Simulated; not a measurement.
**Effect of Ti interstitial (started 1.74 Å from the nearest host atom), symmetric start on Ti3Al**

Take a 16-atom supercell of Ti3Al (space group P6_3/mmc, No. 194; a = 5.7553 Å, c = 4.6546 Å) at its relaxed geometry as the base.

It is then changed as follows: a neutral Ti interstitial (started 1.74 Å from the nearest host atom), symmetric start, atoms relaxed at fixed cell.

All numbers come from PBE, PAW, 420 eV (without spin-orbit coupling), earlier PAW set. k-mesh 7×7×7 (Γ-centred); smearing 0.05 eV (Fermi–Dirac).

```json
{
  "largest_displacement_of_a_host_atom_from_its_site_in_the_perfect_cell": "0.32 Å",
  "final_site_of_the_added_atom": "6 Ti at 2.35–2.37 Å and 6 Al at 3.44–3.45 Å"
}
```

Final structure:

```xyz
17
Lattice="5.7553 0.0000 -4.6546 -2.8777 4.9842 0.0000 5.7553 0.0000 4.6546" Properties=species:S:1:pos:R:3 pbc="T T T"
Ti     2.9349     3.3251     1.2374
Ti     2.7714     3.0767    -3.3233
Ti     4.2859     4.1050    -1.2374
Ti     4.5828     4.1224     3.3233
Ti     1.6758     1.0004     1.3474
Ti     7.1304     0.8267     1.0965
Ti     5.6707     1.7074    -1.2383
Ti     5.8333     1.9572     3.3240
Ti     4.3189     0.9270     1.2383
Ti     4.0214     0.9110    -3.3240
Ti     6.9287     4.0331    -1.3474
Ti     1.4742     4.2067    -1.0965
Al    -0.0897     3.3040     1.0672
Al     5.7782     3.3683     1.0221
Al     8.6941     1.7297    -1.0672
Al     2.8268     1.6643    -1.0221
Ti    -0.0140     0.0243     0.0000
```

Cost of the whole job for the changed cell (relaxation, final SCF and bands): very roughly 40 core-minutes.

The cell is small, so the values are those of an ordered compound at a high defect concentration; dilute-limit values will differ. The starting cell had C2 symmetry and relaxed to C2/m, with the added atom moving into the octahedron of six Ti; no start of lower symmetry was tried, so a saddle is not ruled out. All final runs are without spin polarisation. The defect cell is not spin-polarised.
